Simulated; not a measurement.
Starting structure for F on the 1x1 (0001) surface of hexagonal La2O3 (cut with top plane O), one in a 2x2 cell, started at the site 'hollow La-La-La-O-O-O over O at depth 2.2 Å'.

Host crystal: hexagonal La2O3, with a band gap (PBE, scalar-relativistic without spin-orbit coupling).

```
CELL_PARAMETERS angstrom
      7.88132     0.00000     0.00000
     -3.94066     6.82542     0.00000
      0.00000     0.00000    30.00000
ATOMIC_POSITIONS crystal
  O  0.33333 0.16667 0.32544
  O  0.33333 0.66667 0.32544
  O  0.83333 0.16667 0.32544
  O  0.83333 0.66667 0.32544
  La 0.16667 0.33333 0.34602
  La 0.16667 0.83333 0.34602
  La 0.66667 0.33333 0.34602
  La 0.66667 0.83333 0.34602
  O  0.00000 0.00000 0.39723
  O  0.00000 0.50000 0.39723
  O  0.50000 0.00000 0.39723
  O  0.50000 0.50000 0.39723
  La 0.33333 0.16667 0.44785
  La 0.33333 0.66667 0.44785
  La 0.83333 0.16667 0.44785
  La 0.83333 0.66667 0.44785
  O  0.16667 0.33333 0.47005
  O  0.16667 0.83333 0.47005
  O  0.66667 0.33333 0.47005
  O  0.66667 0.83333 0.47005
  O  0.33333 0.16667 0.52995
  O  0.33333 0.66667 0.52995
  O  0.83333 0.16667 0.52995
  O  0.83333 0.66667 0.52995
  La 0.16667 0.33333 0.55215
  La 0.16667 0.83333 0.55215
  La 0.66667 0.33333 0.55215
  La 0.66667 0.83333 0.55215
  O  0.00000 0.00000 0.60277
  O  0.00000 0.50000 0.60277
  O  0.50000 0.00000 0.60277
  O  0.50000 0.50000 0.60277
  La 0.33333 0.16667 0.65398
  La 0.33333 0.66667 0.65398
  La 0.83333 0.16667 0.65398
  La 0.83333 0.66667 0.65398
  O  0.16667 0.33333 0.67456
  O  0.16667 0.83333 0.67456
  O  0.66667 0.33333 0.67456
  O  0.66667 0.83333 0.67456
  F  0.00000 0.50000 0.70323
```

All values below come from PBE (plane waves to 420 eV, PAW).

Model: 41-atom slab, 10.5 Å thick at the start under the adsorbate (thin: gaps and levels are the slab's own), 3x3x1 mesh, Fermi-Dirac 0.01 eV, dipole correction, 20 atoms held, the rest relaxed; start symmetry kept, larger cells not searched; spin-polarised, no spin-orbit, no U, no dispersion correction. Held atoms (counted from 1): 1, 2, 3, 4, 5, 6, 7, 8, 9, 10, 11, 12, 13, 14, 15, 16, 17, 18, 19, 20.

Problem. Which atoms move most when this structure relaxes, how far, and what energy is gained?

Solution. the energy falls by 0.75 eV. The run ends with a moment of 1.0 μB a cell, a value that depends on the mesh. At the end it is bonded to 3 La. In PBE it is, or lies within 0.03 eV of, the lowest of the starts that converged. Moves over a fifth of the largest (Å, atoms counted from 1):

```json
[
 {"atom": "La33", "Δx": "0.00", "Δy": "0.00", "Δz": "-0.32"},
 {"atom": "O37", "Δx": "0.13", "Δy": "-0.08", "Δz": "-0.21"},
 {"atom": "O38", "Δx": "0.00", "Δy": "0.15", "Δz": "-0.21"},
 {"atom": "O39", "Δx": "-0.13", "Δy": "-0.08", "Δz": "-0.21"},
 {"atom": "La34", "Δx": "-0.06", "Δy": "-0.03", "Δz": "0.15"},
 {"atom": "La35", "Δx": "0.00", "Δy": "0.07", "Δz": "0.15"},
 {"atom": "La36", "Δx": "0.06", "Δy": "-0.03", "Δz": "0.15"},
 {"atom": "O29", "Δx": "-0.11", "Δy": "-0.06", "Δz": "-0.06"},
 {"atom": "O31", "Δx": "0.11", "Δy": "-0.06", "Δz": "-0.06"},
 {"atom": "O32", "Δx": "0.00", "Δy": "0.13", "Δz": "-0.06"},
 {"atom": "O21", "Δx": "0.00", "Δy": "0.00", "Δz": "0.11"},
 {"atom": "O40", "Δx": "0.00", "Δy": "0.00", "Δz": "0.10"},
 {"atom": "O30", "Δx": "0.00", "Δy": "0.00", "Δz": "-0.08"}
]
```

Path of the relaxation:

| step | E − E_final (eV) | largest force component (eV/Å) |
|---|---|---|
| 1 | 0.746 | 1.536 |
| 2 | 0.289 | 1.116 |
| 3 | 0.092 | 0.331 |
| 4 | 0.030 | 0.268 |
| 5 | 0.018 | 0.221 |
| 6 | 0.006 | 0.174 |
| 7 | 0.001 | 0.061 |
| 8 | 0.000 | 0.023 |
